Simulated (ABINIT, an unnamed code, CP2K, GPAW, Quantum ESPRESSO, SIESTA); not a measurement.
**One structure in several programs: Os (P6_3/mmc, 2 atoms in the cell)**

Self-consistent single point.

```yaml
crystal:
  lattice:
    - [1.36500, -2.36425, 0.00000]
    - [1.36500, 2.36425, 0.00000]
    - [0.00000, 0.00000, 4.32000]
  atoms:
    - { symbol: Os, position: [0.33333, 0.66667, 0.25000] }
    - { symbol: Os, position: [0.66667, 0.33333, 0.75000] }
```

All programs got the same cell, k-point mesh and kind of occupations (in the unnamed code's words: kpoints.mp_grid.grid = 11 11 6; scf.occupations.method = gaussian; scf.occupations.width = 0.01 Ry); potentials, basis and cutoffs are each program's usual ones.

```json
[
 {"code": "SIESTA", "model": "GGA PBE, numerical atomic orbitals DZP, PseudoDojo PBE standard norm-conserving potentials (rewritten from UPF to PSML)", "pressure (GPa)": "13.56", "k-points": "369", "cutoff": "grid 350 Ry"},
 {"code": "CP2K", "model": "PBE, GPW, DZVP-MOLOPT-SR-GTH basis, GTH-PBE potentials (GTH_POTENTIALS)", "pressure (GPa)": "5.81", "k-points": "364", "cutoff": "grid 500 Ry"},
 {"code": "GPAW", "model": "PBE, GPAW PAW datasets PBE (gpaw-data 1.0.1)", "pressure (GPa)": "7.64", "k-points": "64", "cutoff": "550 eV"},
 {"code": "unnamed code", "model": "PBE, default PAW files", "pressure (GPa)": "10.00", "k-points": "64", "cutoff": "30.9 Ry"},
 {"code": "ABINIT", "model": "PBE, PAW (JTH v2.0 PBE PAW)", "pressure (GPa)": "10.24", "k-points": "64", "cutoff": "20 Ha"},
 {"code": "Quantum ESPRESSO", "model": "PBE, SSSP 1.1.2 efficiency (PBE) pseudopotentials", "pressure (GPa)": "9.76", "k-points": "64", "cutoff": "40 Ry"}
]
```

The spread over the programs that give each value: pressure within 7.75 GPa.

The starting cell has typed, rounded lattice constants, without a prior relaxation at this level. On the unnamed code's run: Spin-orbit coupling is off. Spin polarisation is off. In the base run, with a pressure of about 10 GPa the cell is away from its equilibrium volume at this level.

Why do the programs differ, and what cannot be compared?

Differences of this kind can come from the potentials, where these differ, and from what each basis and cutoff leave unconverged. The valence holds different numbers of electrons (SIESTA 32, CP2K 32, GPAW 28, the unnamed code 32, ABINIT 16, Quantum ESPRESSO 32). The zero of total energies and Fermi levels follows the potentials and each program's conventions, so they are not compared here. SIESTA and CP2K use small atom-centred bases, whose incompleteness enters pressures, forces and empty levels differently from a plane-wave cutoff. The unnamed code's pressure is given at a fixed set of plane waves, as the other plane-wave codes print theirs; with its correction for the finite basis it is 10.09 GPa. The smearing widths are practically the same in all programs. The programs reduce the same mesh by symmetry to different extents, which changes the work and not the result. In the pressure, SIESTA (by 3.68), CP2K (by 4.07) and GPAW (by 2.24) lie more than 1 GPa from the median of the plane-wave programs.

Left out of this page: Elk and FLEUR (not drawn, or without a comparable value).

Keys are those of the unnamed code.
